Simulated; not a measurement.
A (0001) superlattice of 6 layers of CdS and 6 of MgS (both in the wurtzite type), in-plane lattice that of CdS; the cell holds Cd6S12Mg6 (MgS held in this type, which need not be the stable form). The layers are 20.5 Å (CdS) and 18.7 Å (MgS) thick, and the averaged potential energy of an electron has a slope of -2.9 MV/cm × e in CdS.

Level of theory: PBE (plane waves to 420 eV, PAW). Spin–orbit coupling is left out. Its k-point mesh 9×9×1, Fermi–Dirac width 0.01 eV.

### Question
What slope does periodicity ask of MgS, and what drop builds up across CdS?

### Answer
The potential must return over a period, so the slope in MgS is −(-2.9) × 20.5 / 18.7 = +3.2 MV/cm × e if the steps at the two interfaces cancel; the supercell shows +3.7. The drop across CdS is 0.60 eV.
